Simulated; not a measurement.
An input (Kohn–Sham DFT with the HSE06 functional, run with PAW and 420 eV plane waves, no spin-orbit coupling, earlier PAW set):

Input:
```yaml
crystal:
  lattice:
    - [3.7529717573, 0, 0]
    - [-1.8764858787, 3.2501688815, 0]
    - [0, 0, 16.1176306537]
  atoms:
    - { symbol: Ga, position: [0.3333333333, 0.6666666667, 0.1745588205] }
    - { symbol: Ga, position: [0.6666666667, 0.3333333333, 0.6745588205] }
    - { symbol: Ga, position: [0.6666666667, 0.3333333333, 0.8254411795] }
    - { symbol: Ga, position: [0.3333333333, 0.6666666667, 0.3254411795] }
    - { symbol: Se, position: [0.3333333333, 0.6666666667, 0.6026623472] }
    - { symbol: Se, position: [0.6666666667, 0.3333333333, 0.1026623472] }
    - { symbol: Se, position: [0.6666666667, 0.3333333333, 0.3973376528] }
    - { symbol: Se, position: [0.3333333333, 0.6666666667, 0.8973376528] }
basis: { ecutwfc: 420, ecutrho_ratio: 4, xc_grid: 2, fft_grid_basis: typed }
kpoints: { mp_grid: { grid: [6, 6, 2] } }
hamiltonian:
  xc: hse06
  dispersion: none
  pseudopotentials: { paw: { folder: ./paw }, kind: paw }
scf: { occupations: { method: fermi_dirac, width: 0.01 } }
output: { eigenvalues: true, eigenstates: { kpoints: [[0, 0, 0], [0.5, 0, 0], [0.333333, 0.333333, 0]] } }
```

Question: Which symmetry and how many k-points will the program report, and about how many plane waves at Γ?

Answer: Space group P63/mmc (ITA 194) with 24 operations, k-points 14 of 72, and 3893 plane waves at Γ.

Single points use the geometry relaxed with r2SCAN+rVV10. Whether these cells are dynamically stable was not tested. The cell is GaSe in the beta-GaS type structure (space group P6_3/mmc, No. 194; layered, stacked along the Cartesian z axis).
